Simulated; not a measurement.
```xyz
8
Lattice="3.8690 0.0000 0.0000 0.0000 5.4673 0.0000 0.0000 0.0000 7.8738" Properties=species:S:1:pos:R:3 pbc="T T T"
Si     0.0000     0.0105     0.0081
Si     1.9345     1.3563     0.0081
Si     1.9345     2.7404     1.9251
Si     0.0000     4.0937     1.9251
Si     0.0000     0.0105     3.8420
Si     1.9345     1.3563     3.8420
Ge     1.9345     2.6783     5.8620
Ge     0.0000     4.1559     5.8620
```

All values below come from PBE (plane waves to 420 eV, PAW). Scalar-relativistic, without spin–orbit coupling; PBE gaps are too small against experiment. Its k-point mesh 8×6×4, Fermi–Dirac width 0.01 eV.

Question: This cell holds two materials in layers. Name them, and give its gap.

Answer: A (110) superlattice of 3 layers of Si and 1 of Ge (both in the zinc blende type), in-plane lattice that of Si; the cell holds Si6Ge2.
| Quantity | Result |
|---|---|
| strain of bulk Ge held on this lattice, in plane and along the normal | -5.03 and -5.10 %, then +3.07 % |
| PBE gap of the superlattice over the mesh and listed points off it | 0.36 eV |
